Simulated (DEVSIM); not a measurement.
Structure: Ru/ZrO2/p-Si capacitor, at 250 K.

Layer 1 from the left is ZrO2, thickness (nm) 2.80. Layer 2 from the left is Si, thickness (nm) 3400, Na (cm⁻³) 2.9e16.

Metal gate on the left, work function 4.7 eV. Fixed charge at the semiconductor interface -9.4e11 cm⁻² (in units of +e); no interface traps.

Constants are typed, rounded textbook-type inputs, not results; the design itself was drawn at random and stands for no fabricated device. Values at 300 K; Nc and Nv go as T^1.5, mobilities as T to minus their exponent, the gap by Varshni's rule with the affinity fixed.

ZrO2: gap (eV) 5.7, affinity (eV) 2.6, permittivity 25. Si: gap (eV) 1.124, affinity (eV) 4.05, permittivity 11.7, Nc (cm⁻³) 2.86e19, Nv (cm⁻³) 3.1e19, Varshni α (eV/K) 0.000473, Varshni β (K) 636.

Model (solved in DEVSIM): 1D Poisson equation in equilibrium, Boltzmann statistics, complete ionisation; no quantum confinement or tunnelling. Metal contacts follow the ideal Schottky-Mott rule: no Fermi-level pinning, no interface dipoles.

Problem. What does the simulation give for the flat-band voltage, the minimum of the low-frequency capacitance, the threshold voltage (band bending 2φF)?

Solution. flat-band voltage -0.32 V; minimum of the low-frequency capacitance 0.0587 μF/cm²; threshold voltage (band bending 2φF) 0.54 V.
